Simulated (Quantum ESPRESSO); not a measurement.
Quantum ESPRESSO 7.5, DFT, PBE, plane waves, SSSP 1.1.2 efficiency PBE: Pt(111) slab of 5 layers, 1x1 (Pt5), unrelaxed, 5 atoms. Basis and mesh were picked for this test and aren't claimed converged.

```yaml
cell: 2.77, 2.77, 23.06 Å; 90, 90, 60°
task: scf
k mesh: 7×7×1
ecutwfc: 45 Ry
ecutrho: 360 Ry
occupations: smearing
smearing: mv
degauss: 0.02 Ry
conv_thr: 5e-09 Ry
tprnfor: true
tstress: false
diagonalization: david (default)
mixing_mode: plain (default)
mixing_beta: 0.7 (default)
mixing_ndim: 8 (default)
k-points computed: 8
bands: 48
electrons: 80
G-vectors of the density: 119579
FFT grid: 36×36×270
symmetry_operations: 12
```

It runs on a single node (Intel Xeon 6 (Granite Rapids), 96 cores on 1 socket, 2 hardware threads a core, 3 L3 cache groups, 3 NUMA nodes).

Times are wall-clock medians of two to five runs, from launch to exit, with nothing else on the machine. Processes are pinned to neighbouring cores unless said otherwise. The build: conda-forge: Open MPI 5.0, OpenMP, OpenBLAS 0.3.34 (pthreads), FFTW, ScaLAPACK, ELPA; another build can shift the numbers. Scratch files lie in a memory file system.

All on 96 ranks. The candidates, on 96 cores each, agree within 1.0 meV/atom in energy, 10 meV/Å in forces (largest component):
A. -nk 8
B. -nk 6
C. -nk 3
D. -nk 4
E. -nk 12
F. -nk 16

Task: Which choice gives the shortest wall time?

Result: A (-nk 8), 2.3 s. At the other end F takes 1.4× as long.

```csv
candidate,wall time,repeats,SCF iterations
A,2.3 s,3 runs within 6 %,16
D,2.5 s,3 runs within 2 %,16
B,2.8 s,3 runs within 2 %,18
E,2.9 s,3 runs within 1 %,18
C,3.1 s,3 runs within 2 %,18
F,3.2 s,3 runs within 2 %,17
```

Launch, exit and the like take 0.82 s of the 2.3 s.
